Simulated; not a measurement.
## GaN, alloy series

Start from GaN in the zinc blende structure (space group F-43m, No. 216; a = 4.498 Å).

The other end (x = 1) is InN in the zinc blende structure (space group F-43m, No. 216): 15.62 Å³/atom, gap zero; this end may not be an ambient phase.

In replaces a fraction x of Ga; each row is one arrangement (x, atoms in the cell, starting space group or random), fully relaxed.

Method: DFT with r2SCAN, PAW potentials and a 500 eV plane-wave cutoff, no spin-orbit coupling.

Candidates:
(a) x(In) = 0.333, 6 atoms, Imm2
(b) x(In) = 0.5, 8 atoms, Cm
(c) x(In) = 0.25, 8 atoms, P-4m2

Before the change:

The band gap is 2.17 eV.

Question: Order them by band gap, highest first.

Answer: (c) x(In) = 0.25, 8 atoms, P-4m2 (1.24 eV), (a) x(In) = 0.333, 6 atoms, Imm2 (1.06 eV), (b) x(In) = 0.5, 8 atoms, Cm (0.67 eV)

These are small ordered cells, not random alloys; other orderings at the same x differ. No phonon test of stability was made. All final runs are without spin polarisation. This is not the structure that GaN has at room temperature and ambient pressure. This is not the structure that InN has at room temperature and ambient pressure. The zero or small gap of InN can change with the level of theory.
